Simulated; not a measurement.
Rutile NiF2 was calculated with PBE+U (hard PAW).

Settings: plane-wave cutoff 1050 eV, 8×8×12 k mesh (along the axes of the cell as run), Fermi–Dirac smearing 0.05 eV, U_eff Ni 6.2 eV, ferromagnetic start, spin-polarised with parallel moments.

Cell (relaxed at this level):

```
CELL_PARAMETERS angstrom
      4.75844     0.00000     0.00000
      0.00000     4.75844     0.00000
      0.00000     0.00000     3.13744
ATOMIC_POSITIONS crystal
  Ni 0.00000 0.00000 0.00000
  Ni 0.50000 0.50000 0.50000
  F  0.30424 0.30424 0.00000
  F  0.69576 0.69576 0.00000
  F  0.19576 0.80424 0.50000
  F  0.80424 0.19576 0.50000
```

**Question.** Predict the band gap.

**Answer.** 
- band gap: 4.75 eV (on the SCF k mesh)

Note: the magnetic order was assumed, not searched for or taken from measurement; the volume lies 7 % above that of the published cell.

Static lattice: no zero-point or thermal effects.

The program is a code for electronic structure.
